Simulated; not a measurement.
Band offset of AlAs/GaAs (111) on AlAs by the potential line-up, from a (111) superlattice of 4 double layers of AlAs and 5 of GaAs (both in the zinc blende type), in-plane lattice that of AlAs; the cell holds Al4As9Ga5. Offsets are the edge of GaAs less that of AlAs.

Values marked by level come from PBE (plane waves to 420 eV, PAW); HSE06 (plane waves to 420 eV, PAW). Geometries and values that name no level are of the first. Spin–orbit coupling is left out; PBE gaps are too small against experiment. Its k-point mesh 9×9×1, Fermi–Dirac width 0.01 eV. HSE06 ran on meshes of its own (6×6×2); its edges and gaps are taken over the mesh and over extra points off it, mostly where PBE has its edges.

| quantity (eV) | AlAs | GaAs |
|---|---|---|
| valence edge over the bulk's mean potential (HSE06) | 0.608 | 1.228 |
| conduction edge over the same (HSE06) | 2.741 | 2.264 |

In the superlattice the mean electrostatic potential energy in GaAs lies -0.113 eV against that in AlAs (PBE).

**Question.** Work out the offsets and the type of alignment.

**Answer.** Valence: 1.228 − (0.608) + (-0.113) = +0.51 eV. Conduction: 2.264 − (2.741) + (-0.113) = -0.59 eV. The junction is type I (straddling).
